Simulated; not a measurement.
C interstitial in metastable 2H silicon carbide: one set of geometries, relaxed with PBE, evaluated (PAW, plane waves to 420 eV, 500 eV under r2SCAN) with PBE, r2SCAN.

Details: 96-site cell; 2×2×2 shifted k-points; start: void with 3C3Si nearest; charged states image-corrected; finite-size errors of tenths of an eV; flagged in the runs: a doubtful potential alignment, a host whose relaxation on this sampling wasn't shown to rest, a strain field that reaches the edge of the cell.

| quantity | PBE | r2SCAN |
|---|---|---|
| host gap (eV) | 2.31 | 2.68 |
| ε(+2/+1) above the VBM (eV) | 0.34 | 0.37 |
| ε(+1/0) above the VBM (eV) | 1.07 | 1.08 |
| largest moment on one atom at charge +1 (μB) | 0.12 | 0.15 |
| neutral formation energy against graphite (eV) | 6.37 | 6.25 |
| largest moment on one atom at charge 0 (μB) | 0.21 | 0.23 |

PBE narrows the gap by 0.37 eV against r2SCAN, the highest level run, and leaves the levels at nearly the same heights above the valence-band maximum: the differences are far smaller than the finite-size errors.

The program is an electronic-structure code.
